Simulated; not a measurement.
The reference is KTaO3 in the cubic perovskite structure (space group Pm-3m, No. 221; a = 3.9842 Å). Axes: x, y, z lie along the cube axes.

All numbers come from PBEsol/PAW, no spin-orbit coupling, earlier PAW set.

For the base:

The smallest direct gap comes out as 2.77 eV and the band gap is 2.15 eV.

One thing is altered: the symmetric strain tensor [-0.0050 0.0027 -0.0007; 0.0027 0.0093 -0.0053; -0.0007 -0.0053 0.0099]; the atoms relax in the strained cell.

Question: What does the calculation give for the smallest direct gap after the change?

Answer: The smallest direct gap decreases by 0.07 eV, from 2.77 eV to 2.70 eV.

Question: How does this affect the band gap?

Answer: The band gap falls by 0.063 eV to 2.08 eV.

Question: How does this affect the energy relative to the base?

Answer: The energy increases by 4.2 meV/atom.

Question: What happens to the stress?

Answer: The stress (xx, yy, zz, yz, xz, xy; compression positive) amounts to (0.83, -4.36, -4.56, 1.03, 0.14, -0.54) GPa.

With Ta present, leaving out spin-orbit coupling can change the band edges. No phonon test of stability was made.
